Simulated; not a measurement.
Band offset of MgTe/CdTe (111) on CdTe by the potential line-up, from a (111) superlattice of 4 double layers of MgTe and 14 of CdTe (both in the zinc blende type), in-plane lattice that of CdTe; the cell holds Mg4Te18Cd14 (MgTe held in this type, which need not be the stable form). Offsets are the edge of CdTe less that of MgTe.

Levels used, each named beside its values: PBE (plane waves to 420 eV, PAW); HSE06 (plane waves to 420 eV, PAW). Geometries and values that name no level are of the first. Spin–orbit coupling is left out; with elements this heavy it can move edges by tenths of an eV. Its k-point mesh 6×6×1, Fermi–Dirac width 0.01 eV. HSE06 ran on meshes of its own (6×6×2); its edges and gaps are taken over the mesh and over extra points off it, mostly where PBE has its edges.

| quantity (eV) | MgTe | CdTe |
|---|---|---|
| valence edge over the bulk's mean potential (HSE06) | -0.946 | -0.665 |
| conduction edge over the same (HSE06) | 2.004 | 0.752 |

In the superlattice the mean electrostatic potential energy in CdTe lies +0.236 eV against that in MgTe (PBE).

Work out the offsets and the type of alignment.

Valence: -0.665 − (-0.946) + (+0.236) = +0.517 eV. Conduction: 0.752 − (2.004) + (+0.236) = -1.016 eV. The junction is type I (straddling).
